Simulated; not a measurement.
## How the smallest direct gap on the k points sampled of GeS2 (I-42d, No. 122, 6 atoms in the cell; start COD 1528803) moves with the method

No measured value is used here.

| level (code) | value (eV) | cell (Å³/atom) |
|---|---|---|
| LDA | 2.46 | 22.01 |
| PBEsol | 2.57 | 23.47 |
| r²SCAN | 3.16 | 24.23 |
| r²SCAN+rVV10 | 3.11 | 23.30 |

At these levels the smallest gap is indirect and lower: LDA 2.08, PBEsol 2.36, r²SCAN 2.96, r²SCAN+rVV10 2.81 eV. Computed values are for a static lattice. Spin–orbit coupling is included only where a level's name says +SOC; with heavier elements it mostly lowers gaps and can invert bands.  Each level is taken at its own relaxed cell. Cutoffs differ between the levels. The program's density-functional and Hartree–Fock values are scalar-relativistic unless marked +SOC, with PAW data made under PBE.

The program is a first-principles code.
